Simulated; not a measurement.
# Migration barriers: W-vacancy pair in fcc Ag, neutral cell

System: W-vacancy pair (W on one host Ag site, one Ag site vacant) in fcc Ag (neutral cell). Calculation: PBE, PAW (plane waves to 420 eV).

Settings: 32 host sites, the relaxed PBE lattice, a 2×2×2 k-point mesh shifted by half a step, smearing 0.10 eV, spin-restricted (a moment on W was not tried, and could shift the energies), no image-charge correction. The cell is small: at 4.15 Å from W, the vacancy lies midway between W and its periodic image, so site energies and barriers are not those of an isolated pair. No zero-point or tunnelling terms. Spin-orbit coupling is left out. Forms of the defect that were not tried may lie lower.

Barriers: single points on a 4×4×4 k-point mesh shifted by half a step at the bands' geometries (they differ from the bands' own by up to 0.19 eV, and are uncertain by about as much).

```csv
Route,Start site over the lowest site run (eV),Hop (Å),Forward barrier (eV),Backward barrier (eV),Neighbours at the start,Neighbours at the saddle,Saddle order,"Forward, on the band's own sampling (eV)"
a nearby Ag atom hops onto the vacant site (W-vacancy distance between ideal sites 2.93 → 4.15 Å),0.19,2.86,0.51,0.70,"2 Ag at 2.87, 2 Ag at 2.90, Ag at 2.93, 3 Ag at 2.94, 2 Ag at 2.95, Ag at 2.97 Å","2 Ag at 2.69, 2 Ag at 2.72, Ag at 3.08, Ag at 3.17, Ag at 3.30; W at 3.26 Å","not checked, on a symmetry element",0.41
direct exchange of W with the vacancy (W-vacancy distance between ideal sites 2.93 Å throughout),0.19,3.01,1.24,1.24,"5 Ag at 2.86, 6 Ag at 2.89 Å","4 Ag at 2.70, 4 Ag at 3.08 Å","not checked, on a symmetry element",1.44
```

Paths come from nudged elastic bands with a climbing image. Of the routes that converged and passed our checks, the lowest saddle point lies 0.70 eV above the lowest of the sites run (a nearby Ag atom hops onto the vacant site (W-vacancy distance between ideal sites 2.93 → 4.15 Å)); other sites, such as split forms, and other routes may lie lower. A band can be held on a symmetry element, so unchecked saddle points there may be too high.

The whole set of runs took very roughly 2.3 core-hours.
